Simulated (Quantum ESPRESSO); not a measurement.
Troubleshooting Quantum ESPRESSO: a failed run on InAsF6 (R-3, 8 atoms in the cell). The aim is a self-consistent single point with DFT, LDA (PZ), plane waves, GBRV 1.5 ultrasoft (LDA) pseudopotentials.

Cell that was meant: a = 5.1297 Å, b = 5.1297 Å, c = 5.1297 Å, α = 96.24°, β = 96.24°, γ = 96.24°.

Part of the input:

```fortran
ATOMIC_SPECIES
In   114.8180  in_lda_v1.4.uspp.F.UPF
As    74.9216  as_lda_v1.uspp.F.UPF
F     18.9984  F.pbe.UPF
CELL_PARAMETERS bohr
   7.217506614     4.167029387     4.950963394
  -7.217506614     4.167029387     4.950963394
```

Output, abridged:

```
 %%%%%%%%%%%%%%%%%%%%%%%%%%%%%%%%%%%%%%%%%%%%%%%%%%%%%%%%%%%%%%%%%%%%%%%%%%%%%%
     Error in routine readpp (1):
     file ./F.pbe.UPF not found
 %%%%%%%%%%%%%%%%%%%%%%%%%%%%%%%%%%%%%%%%%%%%%%%%%%%%%%%%%%%%%%%%%%%%%%%%%%%%%%

     stopping ...
```

Problem. From the messages shown, name the fault and mend the input.

Solution. The fault is a potential or basis that cannot be found. The input names a file or set that is not where the program looks, or that does not exist under that name. To fix it, name the LDA potential for F that belongs to the same set as the others; supplying a PBE file under the missing name would mix functionals. The program stopped before any SCF iteration.

An input that runs soundly differs in these lines (not the only fix; some lines may just follow from the change or write a value another way):
```diff
-F     18.9984  F.pbe.UPF
+F     18.9984  f_lda_v1.4.uspp.F.UPF
```

With that input, the run converged in 12 iterations: free energy E − TS -6319.0943 eV; top of the valence band (on the code's own zero) 0.80 eV; gap on the k-point mesh 3.37 eV; pressure -4.68 GPa; largest force (vector length) 0.273 eV/Å (DFT, LDA (PZ), plane waves, GBRV 1.5 ultrasoft (LDA) pseudopotentials).

On the sound input: the starting cell comes from a database of computed structures (which also holds hypothetical and non-ambient phases and stackings), without a prior relaxation at this level. With a pressure of about -5 GPa the cell is away from its equilibrium volume at this level.
